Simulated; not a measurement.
Start of a relaxation of rock-salt BaO (0 0 1) on diamond (0 0 1) (film strained to the substrate, faces as cut), prepared with a machine-learned potential:

```xyz
96
Lattice="5.6471 0.0000 0.0088 0.0000 5.6471 0.0264 -0.1472 -0.7271 26.5288" Properties=species:S:1:pos:R:3 pbc="T T T"
C      4.5932     3.4316     2.1008
C      2.3491     4.5921     2.1498
C      3.3746     1.0484     2.1348
C      1.1304     2.2072     2.0865
C      0.0387    -0.0036     2.1479
C      3.6775     4.4437     1.4152
C      1.3877     5.5271     1.4450
C      2.0501     1.2048     1.3922
C      0.0351     2.8220     1.2677
C      4.3397     0.1205     1.4268
C      5.0780     1.7011     3.9293
C      2.8590     2.8118     3.8927
C      4.0158     5.0580     3.9919
C      1.7024     0.5648     3.9673
C      0.6408     3.9219     3.9330
C      3.9636     2.2516     2.9688
C      1.7580     3.3805     2.9690
C      2.8601    -0.0078     3.1492
C      0.5384     1.1441     3.0772
C      5.1836     4.4881     3.1016
C      4.5532     3.3634     5.7348
C      2.2967     4.4893     5.7404
C      3.4157     1.1160     5.7264
C      1.1590     2.2418     5.7244
C      0.0327    -0.0210     5.7196
C      3.4280     3.9215     4.8412
C      1.1659     5.0572     4.8590
C      2.2872     1.6930     4.8291
C      0.0342     2.8071     4.8246
C      4.5497     0.5571     4.8432
C      5.1143     1.6631     7.5126
C      2.8533     2.7936     7.5138
C      3.9811     5.0533     7.5264
C      1.7254     0.5339     7.5018
C      0.5921     3.9239     7.5160
C      3.9863     2.2338     6.6237
C      1.7233     3.3626     6.6254
C      2.8548    -0.0253     6.6090
C      0.5994     1.1044     6.6129
C      5.1101     4.4919     6.6356
C      4.5424     3.3487     9.2992
C      2.2821     4.4780     9.3011
C      3.4185     1.0906     9.2873
C      1.1583     2.2198     9.2886
C      0.0267    -0.0393     9.2787
C      3.4144     3.9195     8.4103
C      1.1561     5.0488     8.4122
C      2.2894     1.6587     8.3981
C      0.0283     2.7890     8.4002
C      4.5476     0.5293     8.3965
C      5.1009     1.6602    11.0818
C      2.8471     2.7748    11.0895
C      3.9787     5.0243    11.0794
C      1.7154     0.5243    11.0553
C      0.5946     3.8888    11.0852
C      3.9756     2.2189    10.1882
C      1.7226     3.3405    10.1897
C      2.8488    -0.0439    10.1680
C      0.5849     1.0929    10.1737
C      5.1131     4.4661    10.1966
C      4.5646     3.3288    12.9536
C      2.3435     4.4362    12.8383
C      3.3454     1.0917    12.8195
C      1.1237     2.2007    12.9464
C      0.0217    -0.0589    12.7385
C      3.4502     3.8803    11.9937
C      1.1796     5.0162    11.9474
C      2.2406     1.6593    11.9810
C      0.0231     2.7698    12.0219
C      4.5131     0.5228    11.9303
C      4.8498     1.1349    14.5041
C      2.8500     2.7541    14.6514
C      4.1887     5.4607    14.4950
C      1.4938     0.0537    14.4704
C      0.8323     4.3762    14.5237
C      3.9379     2.1486    13.8184
C      1.7522     3.3738    13.8300
C      2.8430    -0.0626    13.7402
C      0.5328     0.9885    13.7650
C      5.1546     4.5319    13.7890
Ba    -0.0535     5.1663    19.7837
Ba     2.7486     2.3097    19.9309
Ba     2.8114     5.2857    16.9824
Ba    -0.0223     2.4907    16.7990
Ba    -0.0972     5.0300    25.4954
Ba     2.7475     2.1819    25.6822
Ba     2.7445     5.0982    22.7001
Ba    -0.0886     2.3056    22.5319
O      2.7716     5.2443    19.7621
O      0.0066     2.3508    19.9222
O     -0.1018     5.1940    17.3848
O      2.7566     2.5620    15.9377
O      2.8146     5.0718    25.0963
O     -0.0693     2.1776    26.4944
O     -0.0278     5.0150    22.7180
O      2.8254     2.2612    22.5294
```

Computed with PBE (plane waves to 420 eV, PAW). Scalar-relativistic, without spin–orbit coupling; the runs are not spin-polarised. Its k-point mesh 4×4×1, Fermi–Dirac width 0.05 eV.

Held fixed: cell quantities a, b, gamma; free forces relaxed under 0.04 eV/Å.

Problem. What does it relax into, and how much energy is released?

Solution. The energy falls by 0.877 eV, and the end has space group P1.

```xyz
96
Lattice="5.6471 0.0001 0.0016 0.0000 5.6469 0.0538 -0.1820 -0.6007 27.0579" Properties=species:S:1:pos:R:3 pbc="T T T"
C      4.5925     3.4849     2.2890
C      2.3164     4.6424     2.3214
C      3.3383     1.0979     2.2610
C      1.1131     2.2488     2.2453
C      0.0325     0.0343     2.3162
C      3.6800     4.4976     1.6100
C      1.3326     5.5169     1.5653
C      2.0179     1.2855     1.4572
C      0.0206     2.8904     1.4306
C      4.3111     0.1350     1.6171
C      5.0672     1.7334     4.0903
C      2.8427     2.8491     4.0539
C      3.9914     5.1026     4.1637
C      1.6892     0.6015     4.1162
C      0.6234     3.9620     4.1241
C      3.9478     2.2875     3.1272
C      1.7394     3.4245     3.1430
C      2.8324     0.0379     3.2889
C      0.5060     1.1835     3.2225
C      5.1864     4.5297     3.2834
C      4.5375     3.3949     5.9001
C      2.2821     4.5237     5.9142
C      3.4025     1.1430     5.8808
C      1.1463     2.2695     5.8889
C      0.0186     0.0095     5.8757
C      3.4133     3.9604     5.0070
C      1.1531     5.0960     5.0394
C      2.2705     1.7226     4.9846
C      0.0189     2.8390     4.9999
C      4.5329     0.5875     4.9944
C      5.1022     1.6856     7.6724
C      2.8412     2.8160     7.6825
C      3.9694     5.0757     7.7052
C      1.7133     0.5562     7.6615
C      0.5801     3.9463     7.6928
C      3.9723     2.2593     6.7845
C      1.7103     3.3897     6.7950
C      2.8424     0.0009     6.7631
C      0.5877     1.1292     6.7746
C      5.0959     4.5192     6.8077
C      4.5333     3.3643     9.4748
C      2.2709     4.4944     9.4830
C      3.4097     1.1044     9.4515
C      1.1482     2.2338     9.4627
C      0.0161    -0.0244     9.4407
C      3.4034     3.9380     8.5869
C      1.1452     5.0673     8.5961
C      2.2784     1.6772     8.5649
C      0.0173     2.8075     8.5752
C      4.5362     0.5478     8.5541
C      5.0923     1.6631    11.2522
C      2.8396     2.7845    11.2578
C      3.9727     5.0360    11.2649
C      1.7054     0.5276    11.2182
C      0.5880     3.9009    11.2731
C      3.9681     2.2287    10.3592
C      1.7121     3.3541    10.3688
C      2.8400    -0.0329    10.3281
C      0.5764     1.0998    10.3435
C      5.1031     4.4806    10.3785
C      4.5580     3.3361    13.1321
C      2.3521     4.4403    13.0353
C      3.3191     1.0937    12.9756
C      1.1192     2.1991    13.1147
C      0.0262    -0.0615    12.9151
C      3.4383     3.8903    12.1691
C      1.1694     5.0221    12.1415
C      2.2351     1.6615    12.1334
C      0.0159     2.7744    12.2039
C      4.5142     0.5209    12.0956
C      4.8257     1.1256    14.6485
C      2.8382     2.7334    14.8269
C      4.1945     5.4880    14.6418
C      1.5258     0.1071    14.6936
C      0.8398     4.3375    14.8014
C      3.9133     2.1388    13.9700
C      1.7451     3.3751    14.0124
C      2.8255    -0.0578    13.8877
C      0.5423     0.9810    13.9365
C      5.1675     4.5254    13.9982
Ba    -0.0647     5.3255    20.2067
Ba     2.7572     2.5334    20.3329
Ba     2.8313     5.4074    17.2792
Ba     0.0700     2.6722    16.8862
Ba    -0.1517     5.2566    26.0942
Ba     2.6121     2.3460    26.4258
Ba     2.7435     5.3299    23.1683
Ba    -0.0782     2.4762    22.9896
O      2.6080     5.6159    19.9119
O     -0.0718     2.4770    20.5586
O     -0.4064     4.8372    17.8550
O      2.9800     2.8776    16.1109
O      3.0781     5.8209    25.5199
O     -0.3022     2.1461    27.2041
O      0.0674     5.0394    23.4629
O      2.7475     2.5329    22.7652
```
